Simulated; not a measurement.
# Band gap of Ge2Sb2Te5 (P-3m1, No. 164, 9 atoms in the cell; start mp-1224375) at several levels of theory

No measured value is used here.

```tsv
level (code)	value (eV)	cell (Å³/atom)
LDA	___	28.23
PBE+SOC	0.19	29.02
PBEsol+SOC	0.20	29.02
r²SCAN+SOC	0.17 (direct)	29.02
HSE06+SOC	0.10 (direct)	29.02
PBE0	___	29.02
```

### Question
Some entries are withheld; supply them.

### Answer

- LDA, value (eV): 0.05
- PBE0, value (eV): 0.74

Computed values are for a static lattice. Spin–orbit coupling is included only where a level's name says +SOC; with heavier elements it mostly lowers gaps and can invert bands.  All gaps are read on the k mesh of the run alone (12×12×2 for LDA, 6×6×2 for the other levels) and can be too large. Values are at the PBE-D3(BJ) cell; LDA at the level's own equilibrium cell. Cutoffs and k meshes differ between the levels. The program's density-functional and Hartree–Fock values are scalar-relativistic unless marked +SOC, with PAW data made under PBE.

A start named mp-… is a Materials Project structure, which need not be a measured phase.
